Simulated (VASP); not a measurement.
ZnS: energy against the displacement of an atom

ZnS (zinc blende, F-43m, 18.594 Å³/atom and stress up to 0.13 GPa in the relaxed cell, cube axes along x, y and z) under a displacement u of the S atom at (1.325, 1.325, 1.325) Å, one of 2 in the cell, and of all its periodic images, along (0, 0, 1). LDA in VASP (plane waves, PAW), 480 eV, 10×10×10 Γ-centred mesh, Gaussian smearing 0.05 eV; the cell and the other atoms are held. Against the start cell, which lies near the measured one, the relaxed cell differs by -6.1 % in volume; the values below rest on it.

Here q stands for square of the displacement and y for E less E0.

| square of the displacement (Å²) | E less E0 (meV/cell) |
|---|---|
| 0.0000 | 0.0 |
| 0.0004 | 1.3 |
| 0.0016 | 5.4 |
| 0.0049 | 16.5 |
| 0.0324 | ? |

Problem. Fit y against q with a straight line, and predict the withheld value at q = 0.0324.

Solution. Means: q 0.0017250, y 5.80. About the means, the sum of products is 0.049990 and the sum of squares of q is 1.4827e-5; the slope is their ratio. Least squares gives y = -0.02 + 3371·q. Residuals (row less fit): 0.02, -0.03, 0.03, 0.00; standard error 0.03 (degrees of freedom: 2). By symmetry the energy is the same for u and −u. Twice the slope is the force constant of this zone-centre displacement, 6.74 ± 0.02 eV/Å². At the withheld row, y = -0.02 + 3371 × 0.0324 = 109.20 meV/cell. The calculation gives 108.0 meV/cell, 1.20 meV/cell below the prediction (1.1 % of the range of y in the table). The row lies outside the fitted rows, so this is an extrapolation. The scatter of the fitted rows lies at the last printed digit.

A polynomial of degree 2 through the 6 other runs of the series gives 108.0 there, so most of the miss is curvature that the fit leaves out. Rows are the converged runs of the series near zero and its far end, less any whose ions stayed unrelaxed beside relaxed ones; series whose fitted rows scatter by over a few per cent of the range, as at a crossing or softening among them, aren't shown in this form. Most that stay on the fit to the last digits aren't either.
